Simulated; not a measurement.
Consider the following.

```yaml
crystal:
  lattice:
    - [4.12636, 0.00000, 0.00000]
    - [2.06318, 3.57354, 0.00000]
    - [2.06318, -1.19118, 3.48180]
  atoms:
    - { symbol: In, position: [0.99640, 0.00180, 0.00539] }
    - { symbol: P, position: [0.50360, 0.24820, 0.74461] }
```

No spin polarisation.

Method: PBE, PAW, cutoff 420 eV, no spin-orbit coupling. k-mesh 10×10×10 (Γ-centred); smearing 0.05 eV (Fermi–Dirac).

Predict the band gap.

0.51 eV.

What is the computed space group?

R3m (No. 160).

The cells carry an imposed strain or load. Stability against distortions was not tested. The cell was made from InP in the zinc blende structure (space group F-43m, No. 216) by this change: biaxial strain −2.08 %, plane normal [111], relaxed out of plane.
